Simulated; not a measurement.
**PtS2: response to strain**

Consider PtS$_{2}$ in the CdI2 type structure (space group P-3m1, No. 164; layered; relaxed with 0.1 eV smearing).

```
PtS2
1.0
    3.55953     0.00000     0.00000
   -1.77976     3.08264     0.00000
    0.00000     0.00000     4.38247
Pt S
1 2
Direct
  0.00000   0.00000   0.00000
  0.33333   0.66667   0.27136
  0.66667   0.33333   0.72864
```

Cartesian axes are those of the cell as printed.

Strains are applied to the cell and any free atomic positions relax; under biaxial strain the out-of-plane vector relaxes too.

Method: PBEsol-D3(BJ), spin-orbit coupling left out. This level pulls the layers much too close together: c relaxes to 4.38 Å, far shorter than in real PtS$_{2}$, and the cell comes out metallic, where bulk PtS$_{2}$ is a semiconductor. The out-of-plane response below belongs to this compressed stacking and need not hold for the real crystal.

```json
[
 {"biaxial strain, plane normal [001], relaxed out of plane (%)": "0", "out-of-plane strain (%)": "0.00"},
 {"biaxial strain, plane normal [001], relaxed out of plane (%)": "0.5", "out-of-plane strain (%)": "-0.55"},
 {"biaxial strain, plane normal [001], relaxed out of plane (%)": "1", "out-of-plane strain (%)": "?"},
 {"biaxial strain, plane normal [001], relaxed out of plane (%)": "1.5", "out-of-plane strain (%)": "-1.63"},
 {"biaxial strain, plane normal [001], relaxed out of plane (%)": "2", "out-of-plane strain (%)": "-2.15"},
 {"biaxial strain, plane normal [001], relaxed out of plane (%)": "2.5", "out-of-plane strain (%)": "-2.67"},
 {"biaxial strain, plane normal [001], relaxed out of plane (%)": "3", "out-of-plane strain (%)": "-3.17"}
]
```

### Question
Fit ε⊥ = −νε + γε² (strains in %) to the rows shown and predict the withheld row.

### Answer
Least squares on the printed values gives ν = 1.11 (the biaxial Poisson response) and γ = 0.019 (largest residual 0.00 %); this predicts -1.10 %, and the run gives -1.10 %, in agreement.

Stability against distortions was not tested. The final runs are not spin-polarised.
